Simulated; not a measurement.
Worked calculations on one periodic cell of amorphous Ti20O43Sb2: Ti20O43Sb2, 65 atoms, volume 847.9 Å³, made by a melt-quench on the CHGNet potential and relaxed with DFT. O atoms were pushed apart under 1.9 Å during the dynamics, to hinder bonds among them. It is a model cell: composition and starting density were chosen by hand, and all elements were melted together. Cycles of charging were run to anneal it. Level of theory: PBE, scalar-relativistic without spin-orbit coupling (plane waves to 420 eV, PAW). Sampling: a 2×2×2 Γ-centred mesh; Fermi-Dirac width 0.02 eV; no spin polarisation. Its volume was relaxed, its shape was free, and it stands at a mean pressure of 0.0 GPa with stress components up to 0.1 GPa; the relaxation ran on the zone centre alone. Its density went from a set 3.81 to 3.70 g/cm³. The cell is small and was quenched far faster than a real film, so it is one sample of the glass.

Problem. Count formal charges (Ti +4, O -2, Sb +3). What does the count lead one to expect at the Fermi level, and what does the calculation give?

Solution. 20 × (+4) + 43 × (-2) + 2 × (+3) = 0. The charges balance, so the anion-derived valence states can be full and a gap can open. On this mesh the highest filled and lowest empty level lie 2.35 eV apart, the PBE gap of this cell, with a localised state at one edge or both.

Four energies for an added electron at PBE on the zone centre alone (charged cells in a uniform background, spin-polarised): neutral at the neutral geometry -87437.455 eV; charged at the neutral geometry -87428.705 eV; charged and relaxed -87428.798 eV; neutral at the charged geometry -87437.329 eV.

Problem. Find the two relaxation energies and their sum, the reorganisation energy.

Solution. On charging: -87428.705 − (-87428.798) = 0.093 eV. On discharging: -87437.329 − (-87437.455) = 0.126 eV. The sum is 0.219 eV. The carrier's level spreads over 8 of the 65 atoms' worth, so it counts as partly localised, most on one Ti atom with neighbours O 1.84 Å, O 1.88 Å, O 2.04 Å, O 2.08 Å, O 2.09 Å, O 2.17 Å (neutral geometry). The values are uncorrected: the image energy of a point charge in this cell, 2.84 × 14.40 / (2 × 9.5) = 2.2 eV before screening, is screened by electrons alone at the fixed geometry and by ions too after relaxing, and the carrier can be spread before it relaxes, so the term on charging can be off by up to that value times 1/ε∞, some tenths of an eV. The term on discharging compares two neutral cells and has no such image error. PBE's self-interaction favours spread-out carriers, so a hybrid can localise more.

Four energies for a hole at PBE on the zone centre alone (charged cells in a uniform background, spin-polarised): neutral at the neutral geometry -87437.455 eV; charged at the neutral geometry -87443.518 eV; charged and relaxed -87443.884 eV; neutral at the charged geometry -87436.847 eV.

Problem. Find the two relaxation energies and their sum, the reorganisation energy.

Solution. On charging: -87443.518 − (-87443.884) = 0.366 eV. On discharging: -87436.847 − (-87437.455) = 0.608 eV. The sum is 0.974 eV. The carrier's level spreads over 8 of the 65 atoms' worth, so it counts as partly localised, most on one Sb atom with neighbours O 2.02 Å, O 2.11 Å, O 2.26 Å, O 2.29 Å (neutral geometry). The values are uncorrected: the image energy of a point charge in this cell, 2.84 × 14.40 / (2 × 9.5) = 2.2 eV before screening, is screened by electrons alone at the fixed geometry and by ions too after relaxing, and the carrier can be spread before it relaxes, so the term on charging can be off by up to that value times 1/ε∞, some tenths of an eV. The term on discharging compares two neutral cells and has no such image error. PBE's self-interaction favours spread-out carriers, so a hybrid can localise more.
